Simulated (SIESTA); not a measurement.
# A short convergence ladder for LiF (Fm-3m, 2 atoms in the cell)

```
CELL_PARAMETERS angstrom
      0.00000     2.02104     2.02104
      2.02104     0.00000     2.02104
      2.02104     2.02104     0.00000
ATOMIC_POSITIONS crystal
  Li 0.00000 0.00000 0.00000
  F  0.50000 0.50000 0.50000
```

Base method: GGA PBE, numerical atomic orbitals TZP, PseudoDojo PBE standard norm-conserving potentials (rewritten from UPF to PSML) (SIESTA 5.4.2).

Base settings: XC.functional = GGA; XC.authors = PBE; potentials = PseudoDojo PBE standard; PAO.BasisSize = TZP; PAO.EnergyShift = 0.005 Ry; MeshCutoff = 300 Ry; kgrid.MonkhorstPack = 5 5 5; OccupationFunction = FD; ElectronicTemperature = 0.05 eV; PAO.Polarization.NonPerturbative = true.

Core times come from one kind of shared machine, to one figure; runs under 30 s give none.

**The size of the supercell around a displaced atom**

On LiF (Fm-3m, 4 atoms in the cell), and larger cells.

Steps: 2 x 1 x 1 supercell, one F atom moved by 0.02 angstrom along z; 2 x 2 x 1 supercell, one F atom moved by 0.02 angstrom along z; and so on, with the mesh thinned in proportion.

Only quantities that move along the ladder and can be compared are tabulated.

```csv
atoms,largest change of a force by the displacement (eV/Å),core time / last (rough)
4,0.0797,0.2
8,0.1077,0.3
16,0.1038,0.6
24,0.1083,1
```

Smallest size that holds the largest change of a force by the displacement within 0.005 eV/Å: not settled: the last two steps still differ by 0.0045 eV/Å, over half the tolerance, so the ladder does not show it.

On the base run: the starting cell has typed, rounded lattice constants, without a prior relaxation at this level. Its lattice was rescaled by up to half a per cent. Values carry the incompleteness of an atom-centred basis.
